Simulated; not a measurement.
# Converging the SCF threshold: GaAs (R3m, 2 atoms in the cell)

```yaml
crystal:
  lattice:
    - [0.00000, 2.83913, 2.83913]
    - [2.83913, 0.00000, 2.83913]
    - [2.83913, 2.83913, 0.00000]
  atoms:
    - { symbol: Ga, position: [0.00508, 0.00508, 0.00508] }
    - { symbol: As, position: [0.25000, 0.25000, 0.25000] }
```

Method: PBEsol, PAW files made with PBE (plane waves).

Base settings: basis.ecutwfc = 420 eV; kpoints.mp_grid.grid = 8 8 8; hamiltonian.xc = pbesol; hamiltonian.pseudopotentials = {kind: paw} (the program's default PAW files); scf.occupations.method = fermi_dirac; scf.occupations.width = 0.02 eV.

The mesh stays at the base's, so the ladder's end is converged at best in this setting alone.

Only quantities that move along the ladder and can be compared are tabulated.

The count of work is k-points × plane waves × bands × iterations; it is no time. 

The starting cell has typed, rounded lattice constants, without a prior relaxation at this level. Its lattice was rescaled by up to half a per cent. One atom was moved a little off its site on purpose. The program's pressure includes its estimate of the finite-basis (Pulay) stress.

```tsv
scf.convergence.dr2_threshold	free energy less the last step's (meV/atom)	pressure (GPa)	gap on the mesh (eV)	count of work / last
0.1 eV	2.29	-0.42	0.292	0.18
0.01 eV	0.01	-0.60	0.262	0.36
0.001 eV	0.00	-0.61	0.261	0.45
0.0001 eV	0.00	-0.61	0.261	0.45
1e-05 eV	0.00	-0.62	0.262	0.55
1e-06 eV	0.00	-0.62	0.262	0.64
1e-07 eV	0.00	-0.62	0.262	0.73
1e-08 eV	0.00	-0.62	0.262	0.73
1e-10 eV	0.00	-0.62	0.262	0.82
1e-12 eV	0.00	-0.62	0.262	1.0
```

Coarsest scf.convergence.dr2_threshold that holds the gap on the mesh within 0.01 eV of the last step, with all finer ones: 0.01 eV, at 0.36 of the last step's count of work; the step before is off by 0.031 eV.

Coarsest scf.convergence.dr2_threshold that holds the free energy within 0.5 meV/atom of the last step, with all finer ones: 0.01 eV, at 0.36 of the last step's count of work; the step before is off by 2.3 meV/atom.

Coarsest scf.convergence.dr2_threshold that holds the pressure within 0.1 GPa of the last step, with all finer ones: 0.01 eV, at 0.36 of the last step's count of work; the step before is off by 0.20 GPa.

Keys are those of the program.
